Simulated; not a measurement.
Surface energy of faces of fcc Pd in PBE and in RPBE, in the program (plane waves, PAW). Symmetric slabs relaxed with PBE from ideal cuts in 1x1 cells (the lowest computed cut and spin start of each face; real faces may reconstruct in larger cells); RPBE values are single points on them, with the bulk at the same level. No spin-orbit coupling, no U.

```csv
face,PBE (J/m²),RPBE (J/m²)
(100),1.54,1.28
(110),1.60,1.33
(111),1.37,1.12
(210),1.65,?
(211),1.54,1.28
(221),1.50,1.24
(310),1.65,1.37
(320),1.65,1.37
```

Problem. Fit a straight line y = a·x + b by least squares to the 7 complete rows (x: PBE (J/m²); y: RPBE (J/m²)).

Solution. the means are x̄ = 1.5500 and ȳ = 1.2843; Σ(x − x̄)² = 0.057600 and Σ(x − x̄)(y − ȳ) = 0.051300, so a = 0.891 and b = ȳ − a·x̄ = -0.096. The largest residual is 0.005.

Problem. What does the line predict for the withheld row, (210), and what did the calculation give?

Solution. the line gives 1.37; the calculation gave 1.37, a miss of 0.00, of the size of the fitted rows' scatter and rounding.

The program is a first-principles code.
